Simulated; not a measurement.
In a bare Ta wire along [110], 9 atoms a period, spin-degenerate bands cross the Fermi level 5 times between Γ and the zone edge.

Method: PBE (plane waves to 420 eV, PAW). Mesh 1×1×14. No spin polarisation, so a magnetic state wasn't tested. Periodic along z alone, with about 11 Å of vacuum beside it. An idealised model, cut from the bulk lattice. It keeps the symmetry and period of its start, so it need not be a minimum against all distortions. Values not marked SOC lack spin–orbit coupling.

Problem. What are the conductance and the two-terminal resistance of a perfect, endless piece?

Solution. Each crossing on the half of the zone with k > 0 has a partner at −k, so it gives one mode in each direction. Counting spin there are 10 modes, each carrying e²/h = 38.74 μS. G = 10 × 38.74 = 387.4 μS and R = 1/G = 2.58 kΩ, whatever the length. Scattering by phonons, roughness and contacts can only raise R.
